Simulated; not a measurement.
LaOF (P4/nmm, No. 129; start mp-7100): smallest direct gap on the k points sampled by level of theory

No measured value is used here.

| level (code) | value (eV) |
|---|---|
| LDA | 4.62 |
| PBEsol+SOC | [?] |
| r²SCAN+SOC | 5.21 |
| HSE06+SOC | 6.51 |
| PBE0 | 7.26 |
| r²SCAN0 | [?] |

Question: Fill in the missing entries.

Answer: 
- PBEsol+SOC, value (eV): 4.71
- r²SCAN0, value (eV): 7.48

Computed values are for a static lattice. Levels without +SOC have no spin–orbit coupling; where heavier elements are present it shifts gaps, mostly down, and can invert bands.  Values are at the PBEsol cell. Cutoffs and k meshes differ between the levels. The program's density-functional and Hartree–Fock values are scalar-relativistic unless marked +SOC, with PAW data made under PBE.

A start named mp-… is a Materials Project structure, which can be a computed phase never made.
